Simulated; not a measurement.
**N on the 1x1 (001) surface of tetragonal MoSi2 (cut with top plane Si), one in a 2x2 cell, started at the site 'bridge Si-Si (span 3.2 Å)'**

Host crystal: tetragonal MoSi2, a metal or without a clear band gap (PBE).

All values below come from PBE (plane waves to 420 eV, PAW).

Set-up: 25 atoms, 6.3 Å thick at the start under the adsorbate (thin: gaps and levels are the slab's own); mesh 5x5x1; 0.1 eV smearing; dipole correction on; 12 atoms held, the rest relaxed; held to the start's symmetry, so lower structures may exist; no spin, no spin-orbit, no U, no dispersion correction. At the end it is bonded to 2 Mo + 2 Si. In PBE it is, or lies within 0.03 eV of, the lowest of the starts that converged.

The adsorption energy against ½ N2(g) is -58 kJ/mol. The work function of the top face comes out as 4.35 eV and the change of the work function is -0.087 eV. The change of the step from the bottom to the top vacuum level, against the clean slab comes out as -0.086 eV and the energy released by relaxation comes out as 0.87 eV. The height of the binding atom over the mean of the host atoms within 0.3 Å of the top one comes out as 0.247 Å, the nearest host atoms of the binding atom is Si at 1.74 Å, Si at 1.74 Å, Mo at 2.26 Å and the largest move of a host atom is 0.20 Å. The cost is around 7 core-minutes (rough).

A negative adsorption energy means that the adsorbate is more stable on the surface than in its reference.
